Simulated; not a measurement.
Starting geometry of a relaxation of a model of amorphous Al28O43Zn, as a machine-learned potential (CHGNet) left it. It is a model cell: composition and starting density were chosen by hand, and all elements were melted together.

```xyz
72
Lattice="9.2419 0.0000 0.0000 0.0000 9.2419 0.0000 0.0000 0.0000 9.2419" Properties=species:S:1:pos:R:3 pbc="T T T"
Al     3.0525     1.5764     8.4295
Al     7.7906     1.6739     8.4124
Al     8.5576     1.1805     4.0236
Al     6.1738     3.5215     6.0038
Al     1.8610     1.9741     5.4154
Al     4.3054     1.9172     3.7372
Al     1.7093     8.4415     3.7648
Al     7.9151     8.1026     8.5484
Al     4.9022     6.0823     6.0209
Al     0.9001     6.5148     7.0943
Al     3.1736     8.3788     6.2057
Al     3.6048     8.7583     1.9452
Al     1.7193     3.7656     2.7915
Al     6.1673     0.8284     6.1612
Al     8.0905     7.8336     5.1277
Al     2.2681     6.1483     0.7675
Al     0.7712     1.0179     1.1779
Al     8.1409     3.3728     1.3939
Al     5.2502     8.1456     4.0501
Al     5.2060     1.9730     0.8514
Al     6.8557     5.6760     3.8337
Al     2.5936     5.9992     3.9586
Al     1.2216     3.6182     8.2673
Al     6.3506     6.4970     1.0223
Al     4.3800     8.1159     8.6406
Al     9.0478     6.1741     2.2273
Al     4.3563     4.4372     8.4900
Al     9.1709     4.1849     5.3383
O      1.9299     7.0358     5.6033
O      1.3779     6.9050     2.5914
O      8.1000     6.8806     0.8743
O      5.2917     4.6698     6.9836
O      5.3077     5.1741     0.4891
O      4.2085     5.3357     4.5672
O      8.8506     3.1252     8.9045
O      1.2596     4.7002     4.2847
O      3.1001     9.1976     7.7693
O      8.6003     7.4423     6.8472
O      5.2154     2.2695     5.2088
O      0.3692     4.4615     1.7889
O      3.4392     7.6720     3.6250
O      4.3011     0.4867     0.5523
O      7.3928     4.3820     5.0482
O      6.2967     6.8964     5.1868
O      3.5879     7.3547     0.8354
O      7.1335     4.6569     2.3169
O      4.8446     8.9116     5.6818
O      6.9042     2.1658     0.6923
O      1.9428     0.1666     2.2212
O      2.8731     5.0286     2.2527
O      7.0658     2.3831     6.9046
O      8.9619     1.9222     2.4216
O      8.9028     0.3218     9.2122
O      1.8777     2.1802     0.4057
O      5.8930     6.9084     2.7367
O      0.5194     4.7519     6.9120
O      4.7672     2.8022     2.3130
O      2.6042     2.5498     3.8503
O      1.1778     6.8297     8.7742
O      6.0937     7.6848     8.9856
O      2.6202     4.7168     8.7968
O      4.4684     2.6764     8.6158
O      2.1322     2.4934     7.0820
O      0.0841     8.8605     4.2305
O      0.1249     2.3671     5.1091
O      8.3989     6.5128     3.8814
O      4.0259     6.9908     7.2147
O      7.1339     0.2575     4.7182
O      2.3425     0.3299     5.1311
O      4.8107     0.3494     3.0501
O      7.0263     0.1807     7.6063
Zn     4.7949     4.7168     2.3641
```

Method: PBE, scalar-relativistic without spin-orbit coupling (plane waves to 420 eV, PAW). Sampling: the zone centre alone; Fermi-Dirac width 0.02 eV; no spin polarisation. The cell may change its shape at fixed volume.

Neighbours within Al-Al 2.66 Å, Al-O 2.30 Å, Al-Zn 2.67 Å, O-O 1.58 Å, O-Zn 2.26 Å, Zn-Zn 2.68 Å count as bonded. Two cations that share two anions don't count as bonded, nor two that share one unless they lie closer than Al-Al 2.59 Å, Al-Zn 2.60 Å, Zn-Zn 2.61 Å.

Question: What does the relaxation do?

Answer: The energy falls by 17 meV/atom in 12 steps, and the largest force component goes from 0.29 to 0.018 eV/Å. Self-consistency was reached. Stress components of up to 0.9 GPa stay. Mean coordination at one set of cut-offs (metal atoms count anions alone where O, N, F or Cl are present): Al 4.57 to 4.64, O 3.05 to 3.12, Zn 3.00 to 4.00.

Question: Which 12 atoms move most, and how (Å, apart from the cell's own change and a common shift)?

Answer: 
```json
[
 {"atom": "O46", "dx": "0.34", "dy": "0.15", "dz": "-0.13"},
 {"atom": "O54", "dx": "0.10", "dy": "0.05", "dz": "0.36"},
 {"atom": "O40", "dx": "0.15", "dy": "0.02", "dz": "-0.32"},
 {"atom": "Al13", "dx": "0.07", "dy": "-0.17", "dz": "-0.28"},
 {"atom": "O35", "dx": "0.15", "dy": "-0.18", "dz": "-0.11"},
 {"atom": "O57", "dx": "0.19", "dy": "0.08", "dz": "0.12"},
 {"atom": "O36", "dx": "-0.09", "dy": "-0.13", "dz": "-0.16"},
 {"atom": "Zn72", "dx": "-0.12", "dy": "0.08", "dz": "0.17"},
 {"atom": "Al23", "dx": "-0.02", "dy": "0.17", "dz": "-0.04"},
 {"atom": "Al18", "dx": "0.14", "dy": "0.01", "dz": "-0.09"},
 {"atom": "Al22", "dx": "-0.14", "dy": "-0.08", "dz": "0.01"},
 {"atom": "O33", "dx": "0.00", "dy": "-0.10", "dz": "0.11"}
]
```
